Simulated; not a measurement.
Data:

```yaml
crystal:
  lattice:
    - [3.09192, 0.00000, 0.00000]
    - [-1.54596, 2.67768, 0.00000]
    - [0.00000, 0.00000, 5.07421]
  atoms:
    - { symbol: Si, position: [0.66667, 0.33333, 0.00052] }
    - { symbol: Si, position: [0.33333, 0.66667, 0.50052] }
    - { symbol: C, position: [0.66667, 0.33333, 0.62468] }
    - { symbol: C, position: [0.33333, 0.66667, 0.12468] }
```

No spin polarisation.

A single point on SiC, its geometry relaxed with PBE.

Computed with r2SCAN, scalar-relativistic without spin-orbit coupling, earlier PAW set. k-mesh 12×12×7 (Γ-centred); smearing 0.05 eV (Fermi–Dirac).

Predict the smallest direct gap and electron mass.


- Smallest direct gap: 4.44 eV
- Electron mass (principal values): 0.26, 0.43, 0.43 mₑ (at K)

Single points use the geometry relaxed with PBE. Effective masses come from finite differences of ±0.01 Å⁻¹. No phonon test of stability was made. The cell is SiC in the wurtzite structure (space group P6_3mc, No. 186).
